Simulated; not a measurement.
Starting structure for a constructed model of the (100) surface of fcc Pd, a pseudomorphic layer of Ir in the host's stacking (bottom of the slab: a bare face, its two planes held).

```xyz
7
Lattice="2.7886 0.0000 0.0000 0.0000 2.7886 0.0000 0.0000 0.0000 28.5000" Properties=species:S:1:pos:R:3 pbc="T T T"
Pd     1.3943     1.3943     8.2436
Pd     0.0000     0.0000    10.2154
Pd     1.3943     1.3943    12.1873
Pd     0.0000     0.0000    14.1591
Pd     1.3943     1.3943    16.1309
Pd     0.0000     0.0000    18.1028
Ir     1.3943     1.3943    20.2564
```

Computed with PBE (plane waves to 420 eV, PAW).

Slab: 7 atoms, 12.0 Å thick at the start; k 13x13x1, smearing 0.1 eV, dipole-corrected; 2 atoms held, the rest relaxed; held to the start's symmetry, so lower structures may exist; no spin, no spin-orbit, no U. Held atoms (counted from 1): 1, 2.

### Question
Which atoms move most when this structure relaxes, how far, and what energy is gained?

### Answer
the energy falls by 0.25 eV. It is one candidate, not shown to be the stable structure of the face. Moves over a fifth of the largest (Å, atoms counted from 1):

```json
[
 {"atom": "Ir7", "Δx": "0.00", "Δy": "0.00", "Δz": "-0.27"}
]
```

Path of the relaxation:

```csv
step,E − E_final (eV),largest force component (eV/Å)
1,0.254,1.334
2,0.009,0.331
3,0.002,0.119
4,0.000,0.008
5,0.000,0.008
```
